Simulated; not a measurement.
The program is run on Re (P6_3/mmc, 2 atoms in the cell), and the run fails. The aim is a self-consistent single point with DFT, PBE, plane waves, PAW files.

Cell that was meant: a = 2.8253 Å, b = 2.8253 Å, c = 4.5707 Å, α = 90.00°, β = 90.00°, γ = 120.00°.

Part of the input:

Input:
```yaml
  pseudopotentials: { paw: { folder: ./paw }, kind: paw }
scf:
  occupations: { method: cold, width: 0.02 Ry }
  max_iter: 4
output:
  forces: true
  eigenvalues: true
```

The program printed (abridged):

```
SCF iter   1: F=—  HF=-21738.912259 eV  |F-HF|=—  |Δ(HF+E_count)|=         —  Δρ=6.08e-2  dr2=1.17e0  ethr=3.10e-3  ⟨swp⟩=4.6  Hψ=16677  notcnv=0
all-band conjugate gradients solve this SCF's bands
preconditioner: auto → none
SCF iter   2: F=—  HF=-21738.628180 eV  |F-HF|=—  |Δ(HF+E_count)|=   2.84e-1  S|Δr|=    0.00e0  Δρ=3.58e-2  dr2=3.91e-1  ethr=3.10e-3  ⟨swp⟩=4.1  Hψ=28057  notcnv=0
SCF iter   3: F=—  HF=-21738.494532 eV  |F-HF|=—  |Δ(HF+E_count)|=   1.34e-1  S|Δr|=    0.00e0  Δρ=1.98e-3  dr2=4.33e-4  ethr=1.30e-3  ⟨swp⟩=3.1  Hψ=28125  notcnv=0
SCF iter   4: F=—  HF=-21738.495109 eV  |F-HF|=—  |Δ(HF+E_count)|=   5.77e-4  S|Δr|=    0.00e0  Δρ=1.58e-4  dr2=6.56e-6  ethr=1.44e-6  ⟨swp⟩=2.0  Hψ=20356  notcnv=0
Error: did not converge after 4 iterations: dr2 = 6.56e-6 (threshold 1.00e-7), under the density mixer `msr1`, which `scf.mixing.algorithm: auto` chose by the deck's other keys (type `scf.mixing.algorithm: msr1` to keep it); raise `scf.max_iter`, which need not help a stalled SCF, or adjust the mixing (`scf.mixing`) or, under a smearing, its width (`scf.occupations.width`, in either direction: another width is another result); this SCF holds its density and magnetisation to the symmetry operations that it keeps, and cannot end on a state that breaks one of them: if the state sought breaks one, re-run with `crystal.symmetry.detect: false`, without `crystal.symmetry.time_reversal: [...]
```

Q: Diagnose the run.

A: The fault is an iteration limit that is too low. The loop is cut before its threshold is met, so whatever is printed at the end is not self-consistent. To fix it, raise the limit, or leave it to the default. The run ended unconverged after 4 iterations.

The sound input it was made from differs as follows (other fixes are possible):
```diff
-  max_iter: 4
```

With that input, the run converged in 6 iterations: free energy E − TS (on the zero of these files) -21738.4951 eV; Fermi level (on the code's own zero) 22.10 eV; pressure -17.84 GPa (DFT, PBE, plane waves, PAW files).

On the sound input: the starting cell comes from a database of computed structures (which also holds hypothetical and non-ambient phases and stackings), without a prior relaxation at this level. Its lattice was rescaled by a random factor within 2.5 % of one. Spin polarisation is off. With a pressure of about -18 GPa the cell is away from its equilibrium volume at this level. The program's pressure includes its estimate of the finite-basis (Pulay) stress.
